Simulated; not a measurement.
## How the band gap of ScAlN₂ (model structure, P3m1, No. 156, 4 atoms in the cell) moves with the method

No measured value is used here.

```tsv
level (code)	value (eV)
LDA	3.21 (direct)
PBE	3.33 (direct)
PBEsol	3.26 (direct)
r²SCAN	3.73 (direct)
dielectric-dependent PBEsol hybrid	4.57 (indirect)
HSE06	4.55 (indirect)
PBE0	5.27 (indirect)
r²SCAN0	5.62 (indirect)
```

Computed values are for a static lattice.  The dielectric-dependent PBEsol hybrid took an exact-exchange fraction of 0.169 (1/ε∞ as computed). Dielectric-dependent PBEsol hybrid, HSE06, PBE0, r²SCAN0: the gap is read on the run's own 9×9×6 k mesh alone and can be too large. The semilocal levels ran on 12×12×8, so the change from direct to indirect may come from the mesh and is no proven effect of exact exchange. Values are at the PBEsol cell. Cutoffs and k meshes differ between the levels. The program's density-functional and Hartree–Fock values are scalar-relativistic unless marked +SOC, with PAW data made under PBE.

A model structure was made by putting elements into a prototype or built by hand; it is no filed structure, need not be a known phase, and can be a saddle point held by its symmetry.

The program is a code for electronic structure.
